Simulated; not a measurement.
## Step by step: formation energy of AlB2N3 (Cmc2₁) from the elements

We look at the formation energy of AlB2N3 (Cmc2₁) from the elements. Reaction: 2 B (R-3m) + Al (fcc) + 3/2 N2 (gas) → AlB2N3 (Cmc2₁). The sign is products less reactants. The value is per atom of the solid.

AlB2N3 (Cmc2₁), 12 atoms in the cell; this is a structure built by hand that this text hasn't matched to a measured one. Conventional cell: a = 8.314 Å, b = 4.775 Å, c = 4.411 Å, α = 90.00°, β = 90.00°, γ = 90.00°.

Method: PAW, neutral cells at 0 K with nuclei at rest, on structures from PBE. The program runs with its default PAW set. Other levels take these structures, unless marked own geometry. The lattices are those relaxed with PBE, so at other levels the solids can be strained, which adds to the spread. A dispersion term (D3(BJ), or D4 for r2SCAN) was computed beside these levels and is taken off wherever the name lacks it.

Total energies of the cells in eV, at zero smearing width. They compare only within one column; the weights balance every element.

```tsv
cell	atoms	weight	r2SCAN	r2SCAN (own geometry)
AlB2N3 (Cmc2₁)	12	+3	-4030.85752	-4030.88200
B (R-3m)	12	−1	-1878.64446	-1878.64800
Al (fcc)	1	−6	-540.40590	-540.41165
N2 (gas)	2	−9	-769.61785	-769.62400
```

r2SCAN: 3 × (-4030.85752) − (-1878.64446) − 6 × (-540.40590) − 9 × (-769.61785) = -44.932 eV; dividing by 36 atoms gives -1.25 eV/atom.

r2SCAN (own geometry): 3 × (-4030.88200) − (-1878.64800) − 6 × (-540.41165) − 9 × (-769.62400) = -44.912 eV; dividing by 36 atoms gives -1.25 eV/atom.

What follows from the r2SCAN value: A formula unit of AlB2N3 has 6 atoms, so it forms with -1.2481 × 6 = -7.489 eV, or -722.6 kJ/mol at 96.485 kJ/mol per eV.
